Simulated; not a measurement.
# A computed series for HgTe: pressure series

The parent structure is HgTe in the zinc blende structure (space group F-43m, No. 216; a = 6.573 Å).

Cell and atoms are relaxed at each pressure.

Computed with an electronic-structure code, r2SCAN, PAW, cutoff 500 eV, no spin-orbit coupling.

Computed cases, in order: pressure −2 GPa; pressure −1 GPa; 0 GPa (base); pressure 0.9 GPa; pressure 2.1 GPa; pressure 4.5 GPa; pressure 9 GPa; pressure 22.5 GPa; pressure 30 GPa.

Task: Between which two neighbouring cases does the band gap open or close?

Result: Between pressure 9 GPa (zero) and pressure 22.5 GPa (0.23 eV). The whole series: pressure −2 GPa: zero; pressure −1 GPa: zero; 0 GPa (base): zero; pressure 0.9 GPa: zero; pressure 2.1 GPa: zero; pressure 4.5 GPa: zero; pressure 9 GPa: zero; pressure 22.5 GPa: 0.23 eV; pressure 30 GPa: 0.37 eV.

With Hg and Te present, leaving out spin-orbit coupling can change the band edges. Load acts through the strain it causes; cell and atoms are relaxed under it. Stability against distortions was not tested. Tetrahedral semiconductors of this kind turn to denser phases somewhere between about 1 and 50 GPa; those were not computed. HgTe leaves zinc blende well below the pressure at which the gap opens here, so the gapped cells are hypothetical. All final runs are without spin polarisation. The zero gap at ambient pressure is a property of the material: HgTe is a semimetal with inverted bands. The pressure at which a gap opens depends on the functional and on spin-orbit coupling.
